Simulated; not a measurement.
A computed series for CoSi: response to strain

The reference is CoSi (space group P2_13, No. 198; a = 4.4311 Å; non-magnetic). Axes: x, y, z lie along the cube axes.

Strains are applied to the cell and any free atomic positions relax; under biaxial strain the out-of-plane vector relaxes too.

Level of theory: PBE (plane waves to 420 eV, PAW, no spin-orbit coupling), earlier PAW set.

Candidates:
(a) biaxial strain +1.30 %, plane normal [001], relaxed out of plane
(b) uniaxial strain ε_zz = −1.66 %
(c) uniaxial strain ε_yy = −1.27 %
(d) strain tensor (xx, yy, zz, yz, xz, xy) = (−1.86, +0.12, −0.01, −0.13, −0.71, +0.88) %
(e) uniaxial strain ε_zz = −4.59 %

Notes on the quantities. energy relative to the base: free energy F.

Order them by energy relative to the base, highest first.

(e) uniaxial strain ε_zz = −4.59 % (+31 meV/atom), (d) strain tensor (xx, yy, zz, yz, xz, xy) = (−1.86, +0.12, −0.01, −0.13, −0.71, +0.88) % (+6.7 meV/atom), (a) biaxial strain +1.30 %, plane normal [001], relaxed out of plane (+4.4 meV/atom), (b) uniaxial strain ε_zz = −1.66 % (+3.6 meV/atom), (c) uniaxial strain ε_yy = −1.27 % (+2.1 meV/atom)

Whether these cells are dynamically stable was not tested. Seeded moments were not kept for the base. The final runs are not spin-polarised.

The program is a first-principles code.
